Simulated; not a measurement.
This concerns the strain energy of Al, cell A over cell B. The value is E(A) − E(B), in meV per atom.

A: Al (fcc, Fm-3m), 1 atom in the cell, strained: lattice held at the given values, k-point mesh 18×18×18 on the run's own vectors.
```
Al
1.0
    3.08525     0.00000     0.00000
    1.54262     2.67190     0.00000
    1.54262     0.89063     2.51909
Al
1
Direct
  0.00000   0.00000   0.00000
```

B: Al (fcc, Fm-3m), 1 atom in the cell, strained: lattice held at the given values, k-point mesh 20×20×20 on the run's own vectors.
```xyz
1
Lattice="2.8567 0.0000 0.0000 1.4284 2.4740 0.0000 1.4284 0.8247 2.3325" Properties=species:S:1:pos:R:3 pbc="T T T"
Al     0.0000     0.0000     0.0000
```

Computed with an electronic-structure code (plane waves, PAW), its PAW set soft_1, cutoff 420 eV, 500 eV for r2SCAN. The structures are at rest with PBE+D3(BJ), within the held lattices; other levels are single points on them. Neutral cells; Fermi-Dirac smearing of at most 0.10 eV in the solids, energies taken to zero width. The lattices are those relaxed with PBE+D3(BJ) or held as stated, so at other levels the solids can be strained, which adds to the spread. A dispersion term (D3(BJ), or D4 for r2SCAN) was computed beside these levels and is taken off wherever the name lacks it. Nuclei at rest; no vibrational terms. No phonons were computed, so the higher form may be unstable once its symmetry is let go.

Problem. Estimate the value that PBE returns for this input.

Solution. 175 meV/atom for A less B, so Al (fcc, Fm-3m) (B) lies lower.

Problem. What do the other levels give, and how wide is the spread?

Solution. 
```tsv
Functional	value (meV/atom)	less PBE
PBE+D3(BJ)	246	71
r2SCAN	254	79
r2SCAN+D4	277	102
```

The levels span 102 meV/atom, from PBE (175) to r2SCAN+D4 (277).

The program is a first-principles code.
